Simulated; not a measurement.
A calculation on SnCl (P6₃mc, No. 186; start mp-978928) returned lattice constant a 3.346 Å, lattice parameter c 9.805 Å, cohesive energy 3.57 eV/atom.

Problem. Which level of theory produced these numbers?
A) r²SCAN
B) LDA
C) PBEsol
D) PBE-D3(BJ)

Solution. B, LDA

The others give: PBE-D3(BJ) 3.420 Å, 10.008 Å, 3.13 eV/atom; r²SCAN 3.448 Å, 10.406 Å, 2.87 eV/atom; PBEsol 3.393 Å, 9.904 Å, 3.17 eV/atom.

Unless a cell is named, each level is at its own relaxed cell (LDA 23.76, PBE-D3(BJ) 25.34, PBEsol 24.69, r²SCAN 26.78 Å³/atom).

Caveats: the relaxation could not lower the start's symmetry, so the cell can be a saddle point above a distorted one (PBE-D3(BJ), r²SCAN, PBEsol, LDA). Under PBE-D3(BJ), an interatomic distance lies near a switch of the dispersion term, which can move that cell. The program's density-functional and Hartree–Fock values are scalar-relativistic unless marked +SOC, with PAW data made under PBE.

A start named mp-… is a Materials Project structure, which can be a computed phase never made.
